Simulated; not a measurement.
Consider a 20-atom cell of (Ga,In)2O3 started in the corundum structure, site fractions Ga 0.250, In 0.750, short-range order 0.00 in the first shell of the mixed sites (0 is random, a negative value favours unlike neighbours), space group P2 at the end. Its start:

```xyz
20
Lattice="2.7227 -4.7159 0.0000 2.7234 1.5724 4.8163 -5.4522 -3.1478 4.8204" Properties=species:S:1:pos:R:3 pbc="T T T"
In    -0.0363    -0.0068     2.0556
In     0.0408    -3.1434     6.8695
In    -2.7646    -1.6107     7.6186
Ga     0.0432    -3.1133     2.6979
In     0.0214     0.0265     5.1710
In    -2.7530    -4.7564     5.1774
In    -2.6776    -1.5605     4.4283
Ga     2.6719    -1.5956     4.5286
O      1.0357    -4.5937     3.5659
O     -1.7280    -3.2870     8.4820
O     -1.1060    -1.5499     6.0559
O      1.5058    -3.1575     1.2148
O     -1.9119    -6.1319     3.6153
O      0.8622    -1.4965     3.6133
O     -0.7569    -1.8369     1.2051
O     -0.8086    -4.8981     6.0235
O     -1.7442    -3.2964     3.5649
O      3.4577    -3.1953     3.6606
O      1.9789    -2.8844     6.0117
O     -3.5596    -2.9665     5.9910
```

The mixing enthalpy is taken against the end members in the corundum type (which need not be the stable form of Ga2O3 and In2O3), relaxed in the same cell and mesh.

Methods: PBE (plane waves to 420 eV, PAW); PBE with spin-orbit coupling (plane waves to 420 eV, PAW); HSE06 (plane waves to 420 eV, PAW). Geometries and values that name no level are of the first. Values not marked SOC have no spin–orbit coupling; PBE gaps are too small against experiment. Its k-point mesh 5×4×3, Fermi–Dirac width 0.01 eV. HSE06 ran on meshes of its own (3×3×2); its edges and gaps are taken over the mesh and over extra points off it, mostly where PBE has its edges.

```
end member  weight  volume per atom (Å³)
----------  ------  --------------------
Ga2O3        0.250                 10.06
In2O3        0.750                 13.24
```

Question: Predict the alloy's volume, bond lengths, mixing enthalpy and gap.

Answer: 
| Property | Value |
|---|---|
| volume per atom | 12.42 Å³ |
| In–O bonds | 2.215 Å on average, from 2.126 to 2.422 (36) |
| Ga–O bonds | 2.068 Å on average, from 1.989 to 2.152 (12) |
| mixing enthalpy per site of the mixed sublattice | 72 meV |
| departure of the mean lattice parameter from Vegard's line | under 0.15 %, inside the noise of the relaxations |
| PBE gap over the mesh and listed points off it | 1.11 eV |
| HSE06 gap (3×3×2 mesh) | 2.63 eV |
| PBE+SOC gap over the mesh and listed points off it | 1.11 eV |
